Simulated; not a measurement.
# Planar faults of Ti

In-plane lattice held at the perfect crystal's; energies per fault against the perfect crystal. Materials are held in the type named, stable or not.

Computed with PBE (plane waves to 420 eV, PAW). Spin–orbit coupling is left out; the runs are not spin-polarised.

```
fault                  layers in the cell  energy (mJ/m²)  excess height (Å)
---------------------  ------------------  --------------  -----------------
extrinsic fault in 3C                  10            -120              -0.05
E fault in 2H                          11             425              +0.10
I1 fault in 2H                         12             170              +0.04
I2 fault in 2H                         14             305              +0.07
intrinsic fault in 3C                   8            -195              -0.06
twin boundary in 3C                    12             -60              -0.03
```
